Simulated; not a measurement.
Calculation: PBE (plane waves to 420 eV, PAW).

Host crystal: ScAl3, a metal or without a clear band gap (PBE).

Electrostatic potential energy of an electron, averaged over planes parallel to the surface, in eV from the Fermi level, for N on the 1x1 (111) surface of ScAl3 (cut with top plane 3 Al + Sc), one in a 1x1 cell, started at the site 'bridge Al-Al (span 2.9 Å)':…

(z (Å), V (eV)): (5.30, 4.26); (5.59, 4.26); (5.89, 4.25); (6.18, 4.25); (6.48, 4.23); (6.77, 4.21); (7.07, 4.15); (7.36, 4.03); (7.66, 3.79); (7.95, 3.31); (8.24, 2.35); (8.54, 0.50); (8.83, -2.94); (9.13, -6.31); (9.42, -8.40); (9.72, -9.13); (10.01, -7.74); (10.31, -3.99); (10.60, -0.67); (10.89, 0.01); (11.19, -2.07); (11.48, -5.74); (11.78, -8.35); (12.07, -9.41); (12.37, -8.47); (12.66, -5.28); (12.96, -1.45); (13.25, -0.05); (13.54, -1.50); (13.84, -5.28); (14.13, -8.37); (14.43, -9.43); (14.72, -8.50); (15.02, -5.81); (15.31, -2.02); (15.61, 0.10); (15.90, -0.42); (16.19, -2.97); (16.49, -6.56); (16.78, -8.94); (17.08, -8.84); (17.37, -7.47); (17.67, -5.73); (17.96, -2.80); (18.26, 0.63); (18.55, 3.06); (18.84, 4.06); (19.14, 4.47); (19.43, 4.65); (19.73, 4.72); (20.02, 4.76); (20.32, 4.77); (20.61, 4.78); (20.91, 4.78); (21.20, 4.78); (21.49, 4.78); (21.79, 4.78); (22.08, 4.78)

Model: 17-atom slab, 7.4 Å thick at the start under the adsorbate (thin: gaps and levels are the slab's own), 6x6x1 mesh, Fermi-Dirac 0.1 eV, dipole correction, 8 atoms held, the rest relaxed; symmetry of the start imposed; no spin, no spin-orbit, no U, no dispersion correction. At the end it is bonded to 2 Al + Sc. In PBE this state lies 0.05 eV over the lowest of the starts that converged ('hollow Al-Al-Sc over Al at depth 2.5 Å').

### Question
The surface cell has an area of 29.20 Å². What dipole along the normal does the step between the two vacuum levels imply?

### Answer
the top vacuum level lies 0.53 eV above the bottom one; p = −ε₀ A ΔV (ε₀ = 0.005526 e/(V·Å)) gives -0.08 e·Å a cell.
